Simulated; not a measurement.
**BeSe under load (space group Imm2): band-edge transport data**

Data:

```xyz
2
Lattice="-0.0183 2.5471 2.5785 2.5471 -0.0183 2.5785 2.5287 2.5287 0.0000" Properties=species:S:1:pos:R:3 pbc="T T T"
Be     0.0000     0.0000    -0.0045
Se     1.2644     1.2644     1.2937
```

Method: PBEsol with spin-orbit coupling, rigid bands (plane waves, PAW). Condition of this run: uniaxial stress along [110] of 2 GPa (compression positive) (the target of the relaxation). Cell: cell and atoms relaxed with PBEsol, then loaded as said.

```json
{
  "band_gap": "2.23 eV",
  "electron conductivity mass (300 K, dilute)": "0.40 (x), 0.40 (y), 0.28 (z) mₑ",
  "hole conductivity mass (300 K, dilute)": "0.44 (x), 0.44 (y), 0.58 (z) mₑ",
  "effective density of states N_c (300 K)": "1.3e19 cm⁻³",
  "effective density of states N_v (300 K)": "1.0e19 cm⁻³",
  "density_of_states_mass_electrons": "0.63 mₑ",
  "density_of_states_mass_holes": "0.54 mₑ",
  "Seebeck coefficient, n-type 1e19 cm⁻³, 300 K": "-248 μV/K",
  "best n-type power factor at 300 K for τ = 10 fs (best axis; densities from 1e16 to 1e21 cm⁻³ tried, whether or not they can be reached)": "7.8 μW/(cm·K²) at 1e20 cm⁻³",
  "Seebeck coefficient, p-type 1e19 cm⁻³, 300 K": "248 μV/K",
  "best p-type power factor at 300 K for τ = 10 fs (best axis; densities from 1e16 to 1e21 cm⁻³ tried, whether or not they can be reached)": "7.3 μW/(cm·K²) at 3e20 cm⁻³"
}
```

The masses along x and y (close to the cube axes) come from the diagonal of the conductivity tensor. For holes its xy part is large too: in the xy plane they aren't isotropic, but much lighter along the stress axis [110] than along [1-10].

Rigid bands; masses and Seebeck coefficients take one relaxation time τ for all states and one kind of carrier; polarons and phonon drag are left out.
